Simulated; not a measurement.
Amorphous titania (Ti20O40)

It comes from a melt-quench run on a machine-learned potential (CHGNet), relaxed afterwards by DFT. O atoms were pushed apart under 1.9 Å during the dynamics, to hinder bonds among them. The hot cell started wider than the set density and was brought back towards it in steps. It is the lowest in DFT energy of 8 quenches. It is a model cell: composition and starting density were chosen by hand, and all elements were melted together. No dispersion term was used. It was annealed in between by ab initio MD, 161 steps of 2.0 fs from 1430 K.

Methods: PBE, scalar-relativistic without spin-orbit coupling; r2SCAN, scalar-relativistic without spin-orbit coupling; HSE06, scalar-relativistic without spin-orbit coupling. Geometry, pressure, stress and energy are those of the PBE run. Its sampling: a 2×2×2 Γ-centred mesh; Fermi-Dirac width 0.02 eV; no spin polarisation. Other functionals are single points at the zone centre (r2SCAN at 500 eV; exact exchange cut at the cell's faces), free to take moments where seeds were set. At PBE the levels at both edges of the gap are localised (band-tail or defect states).

```json
{
 "number_of_atoms_in_the_cell": "60",
 "Density (held, not predicted)": "3.37 g/cm^3",
 "volume_per_atom": "13.13 Å³",
 "Pressure on a 2×2×2 Γ-centred mesh": "2.16 GPa",
 "Largest force and stress component on that mesh (the relaxation ran on the zone centre alone)": "0.17 eV/Å and 2.2 GPa",
 "Energy relative to anatase TiO2 (lowest mix at this level among the phases computed, not always the ambient ones)": "0.121 eV/atom",
 "Gap between localised states on a 2×2×2 Γ-centred mesh (PBE)": "2.71 eV",
 "Gap between localised states at the zone centre (PBE)": "2.80 eV",
 "Gap between localised states at the zone centre (r2SCAN)": "3.13 eV",
 "Gap between localised states at the zone centre (HSE06)": "4.35 eV"
}
```

Cut-offs for bonds: Ti-Ti 3.12 Å, Ti-O 2.52 Å, O-O 1.58 Å. Two cations that share two anions don't count as bonded, nor two that share one unless they lie closer than Ti-Ti 3.04 Å.

The mean coordination of Ti by anions comes out as 5.25 (15 with 5, 5 with 6), the mean coordination of O comes out as 2.62 (16 with 2, 23 with 3, 1 with 4) and the mean Ti-O bond is 1.946 Å (spread 0.145 Å, 105 counted). The bond angle at Ti comes out as mean 105.4°, spread 26.7°.

Its density started from a set value of 3.37 g/cm³. The simulated quench (nominally 120 K/ps over its main leg) is rapid and tends to freeze in more defects than a deposited or slowly cooled glass has. Values belong to this one cell and scatter from quench to quench. The volume was held where the preparation left it and the shape relaxed, at a PBE pressure of 2.2 GPa. Stress components on the final sampling reach 2.2 GPa. On a 2×2×2 Γ-centred mesh force components of up to 0.17 eV/Å stay, since the relaxation ran on the zone centre alone.
